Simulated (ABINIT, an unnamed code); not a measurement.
An unnamed-code input for a self-consistent single point of OsRu3 (P6_3/mmc, 8 atoms in the cell) (DFT, PBEsol, plane waves, PAW files made with PBE):

Unnamed-code input:
```yaml
crystal:
  lattice:
    - [5.430420, 0.000000, 0.000000]
    - [-2.715210, 4.702882, 0.000000]
    - [0.000000, 0.000000, 4.290980]
  atoms:
    - { symbol: Ru, position_ang: [4.066516, 0.787451, 3.218235] }
    - { symbol: Ru, position_ang: [-1.351306, 3.915431, 1.072745] }
    - { symbol: Ru, position_ang: [1.351306, 3.915431, 1.072745] }
    - { symbol: Ru, position_ang: [1.363904, 0.787451, 3.218235] }
    - { symbol: Ru, position_ang: [2.715210, 3.127981, 3.218235] }
    - { symbol: Ru, position_ang: [0.000000, 1.574901, 1.072745] }
    - { symbol: Os, position_ang: [2.715213, 1.567626, 1.072745] }
    - { symbol: Os, position_ang: [-0.000003, 3.135256, 3.218235] }
kpoints:
  mp_grid: { grid: [4, 4, 5] }
hamiltonian:
  xc: pbesol
  pseudopotentials: { paw: { folder: ./paw }, kind: paw }
scf:
  occupations: { method: fermi_dirac, width: 0.136 eV }
output:
  forces: true
  eigenvalues: true
  stress: true
```

**Question.** Write the same calculation as an input for ABINIT.

**Answer.** One input that does it (others would too):

```
# OsRu3, PseudoDojo nc-sr-04 PBEsol standard
pp_dirpath "./"
pseudos "Ru.upf, Os.upf"
acell 3*1.0 Angstrom
rprim
         5.4304201887   -0.0000000438    0.0000000000
        -2.7152100564    4.7028818585    0.0000000000
         0.0000000000    0.0000000000    4.2909800000
natom 8
ntypat 2
znucl 44 76
typat 1 1 1 1 1 1 2 2
xred
         0.8325600000    0.1674400000    0.7500000000
         0.1674400000    0.8325600000    0.2500000000
         0.6651200000    0.8325600000    0.2500000000
         0.3348800000    0.1674400000    0.7500000000
         0.8325600000    0.6651200000    0.7500000000
         0.1674400000    0.3348800000    0.2500000000
         0.6666666667    0.3333333333    0.2500000000
         0.3333333333    0.6666666667    0.7500000000
ecut 84 Ry
ixc -116133
occopt 3
tsmear 0.00499791
nband 79
kptopt 1
ngkpt 4 4 5
nshiftk 1
shiftk 0 0 0
nstep 80
tolvrs 1.0e-12
prtwf 0
prtden 0
prtvol 1
enunit 1
```

Basis, cutoffs, solver keys and any potentials are the target program's own. This input uses DFT, PBEsol, plane waves, norm-conserving pseudopotentials (PseudoDojo nc-sr-04 PBEsol standard).

The starting cell comes from a database of computed structures (which also holds hypothetical and non-ambient phases and stackings), without a prior relaxation at this level.
